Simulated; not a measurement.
SiO₂ (C222₁, No. 20, 12 atoms in the cell; start mp-555891; a measured phase of this formula has another space group) was calculated with r²SCAN (PAW).

Run with plane-wave cutoff 560 eV, 8×4×8 k mesh (along the axes of the cell as run), Fermi–Dirac smearing 0.01 eV, scalar-relativistic PAW data made under PBE.

Cell (relaxed at this level):

```cif
data_O16Si8
_chemical_formula_sum 'Si8 O16'
_space_group_name_H-M_alt 'C2221'
_space_group_IT_number 20
_space_group_name_Hall 'C 2c 2'
_cell_length_a 4.93762
_cell_length_b 8.82106
_cell_length_c 8.21558
_cell_angle_alpha 90.000
_cell_angle_beta 90.000
_cell_angle_gamma 90.000
loop_
_atom_site_label
_atom_site_type_symbol
_atom_site_symmetry_multiplicity
_atom_site_Wyckoff_symbol
_atom_site_fract_x
_atom_site_fract_y
_atom_site_fract_z
_atom_site_occupancy
Si1 Si 8 c 0.41043 0.16390 0.06283 1
O1 O 8 c 0.16220 0.28179 0.04801 1
O2 O 4 a 0.31053 0.00000 0.00000 1
O3 O 4 b 0.00000 0.65443 0.25000 1
```
(The calculation used a cell of 12 atoms; values per cell refer to that cell.)

Problem. What does this level give for the band gap?

Solution. 
- band gap: 6.33 eV (on the SCF k mesh)

Note: the relaxation could not lower the start's symmetry, so the cell can be a saddle point above a distorted one.

Static lattice: no zero-point or thermal effects.

A start named mp-… is a Materials Project structure, which need not be a measured phase.
